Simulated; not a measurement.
Structure of molten Ga24O38Sn (periodic cell): The frame is taken from the liquid, at a set temperature of 2400 K (mean kinetic temperature of the stretch 2585 K), run with the CHGNet potential and a short-range wall. O atoms were pushed apart under 1.9 Å during the dynamics, to hinder bonds among them. The volume is set by the preparation, not predicted. It is a model cell: composition and starting density were chosen by hand, and all elements were melted together. The stretch lasted under a few ps.

```
CELL_PARAMETERS angstrom
      9.23624     0.00000     0.00000
      0.00000     9.23624     0.00000
      0.00000     0.00000     9.23624
ATOMIC_POSITIONS crystal
  Ga 0.44400 0.40837 0.18272
  Ga 0.73358 0.05702 0.11473
  Ga 0.58355 0.18025 0.38147
  Ga 0.08041 0.14485 0.60937
  Ga 0.50340 0.88086 0.69264
  Ga 0.20347 0.92969 0.38902
  Ga 0.84790 0.52741 0.49287
  Ga 0.44938 0.37900 0.65716
  Ga 0.07824 0.45529 0.06196
  Ga 0.92242 0.76289 0.15023
  Ga 0.41351 0.68438 0.43311
  Ga 0.83436 0.88252 0.39955
  Ga 0.28693 0.82554 0.06998
  Ga 0.11222 0.81402 0.71380
  Ga 0.75886 0.39461 0.14857
  Ga 0.19675 0.17766 0.16056
  Ga 0.07677 0.64956 0.36181
  Ga 0.55091 0.69288 0.12230
  Ga 0.38153 0.64153 0.77260
  Ga 0.78823 0.94205 0.75400
  Ga 0.13431 0.44268 0.71764
  Ga 0.71139 0.28939 0.68514
  Ga 0.80156 0.62659 0.83586
  Ga 0.90798 0.27022 0.37994
  O  0.14249 0.63017 0.62452
  O  0.23281 0.26565 0.67562
  O  0.00039 0.43523 0.44785
  O  0.39880 0.86962 0.49412
  O  0.27429 0.14746 0.94299
  O  0.59623 0.49575 0.05671
  O  0.55849 0.30943 0.81371
  O  0.75653 0.49297 0.67719
  O  0.08594 0.14869 0.36489
  O  0.30452 0.01624 0.23222
  O  0.89310 0.22461 0.63139
  O  0.05944 0.83178 0.49738
  O  0.30280 0.82640 0.77260
  O  0.96384 0.93172 0.25539
  O  0.97230 0.30122 0.12681
  O  0.50147 0.55083 0.31971
  O  0.52739 0.21133 0.54774
  O  0.07583 0.63377 0.13335
  O  0.12357 0.89214 0.01205
  O  0.64137 0.24391 0.05357
  O  0.31234 0.47030 0.80685
  O  0.38257 0.66571 0.07916
  O  0.58319 0.73633 0.77449
  O  0.63556 0.87258 0.16767
  O  0.44017 0.54980 0.59077
  O  0.90674 0.76087 0.72976
  O  0.59475 0.03587 0.79602
  O  0.79891 0.64478 0.03041
  O  0.22771 0.37412 0.16004
  O  0.24679 0.73163 0.32057
  O  0.78698 0.99958 0.93395
  O  0.04937 0.03010 0.76428
  O  0.73231 0.37833 0.34314
  O  0.78241 0.11931 0.30059
  O  0.99605 0.47037 0.87358
  O  0.70336 0.93878 0.56043
  O  0.47687 0.22705 0.20989
  O  0.87443 0.68434 0.37838
  Sn 0.48215 0.15066 0.94001
```

These are PBE, scalar-relativistic without spin-orbit coupling (plane waves to 420 eV, PAW) values and carry that method's errors. Sampling: the zone centre alone; Fermi-Dirac width 0.1 eV; no spin polarisation.

What static pressure (without the ions' kinetic part) does the frame have on this sampling and cutoff?

5.84 GPa

Predict the force on each atom.


```tsv
atom	Fx	Fy	Fz
Ga1	-1.31	3.79	-0.54
Ga2	0.54	-0.99	-1.15
Ga3	1.77	-0.47	-5.44
Ga4	1.14	0.28	0.33
Ga5	-1.89	3.95	-3.19
Ga6	0.32	0.45	-0.59
Ga7	-4.61	0.94	2.81
Ga8	-3.03	-3.60	1.05
Ga9	-0.82	-0.29	-2.42
Ga10	0.05	0.83	-3.57
Ga11	-0.51	-1.32	0.13
Ga12	-0.51	2.18	2.65
Ga13	-2.18	1.88	0.99
Ga14	-2.32	1.36	-0.44
Ga15	-0.07	0.16	-3.24
Ga16	0.07	-1.61	-0.09
Ga17	1.30	-1.09	1.58
Ga18	7.97	0.07	1.67
Ga19	1.05	1.09	-0.08
Ga20	2.12	-0.51	-1.29
Ga21	-0.72	0.82	0.65
Ga22	1.37	-0.94	0.54
Ga23	0.82	-0.57	-0.96
Ga24	2.13	-2.63	-1.23
O25	0.22	-2.27	-0.02
O26	-0.94	0.36	-1.79
O27	3.64	-0.06	-0.95
O28	1.06	1.05	1.60
O29	-0.08	0.02	1.71
O30	-0.80	-0.21	1.26
O31	0.47	1.64	-1.70
O32	0.02	0.05	-1.17
O33	0.02	0.34	1.90
O34	-0.75	-0.96	-0.28
O35	-1.78	0.56	-1.65
O36	0.02	2.59	0.12
O37	1.68	0.12	0.84
O38	-0.88	-1.91	-1.43
O39	-3.06	-0.06	1.37
O40	0.43	0.73	-1.09
O41	-0.25	1.83	4.19
O42	-0.63	0.79	2.32
O43	-1.43	-0.02	-0.40
O44	3.85	-2.17	-0.40
O45	0.57	-0.92	2.62
O46	-4.73	-0.94	-2.78
O47	1.08	-3.58	2.25
O48	0.14	-0.15	0.73
O49	0.26	3.67	-1.84
O50	-1.27	0.77	0.73
O51	-2.50	-0.80	-1.70
O52	0.48	0.97	1.54
O53	2.96	0.54	0.55
O54	0.93	0.01	-0.33
O55	1.97	0.15	2.97
O56	-0.17	-2.63	-1.30
O57	0.38	0.91	1.93
O58	-2.32	-0.70	1.40
O59	0.60	0.12	-0.71
O60	1.39	-0.47	-0.89
O61	-1.00	-2.75	3.47
O62	-1.70	-0.54	-1.13
Sn63	-0.58	0.17	-0.14
```
(forces in eV/Å)
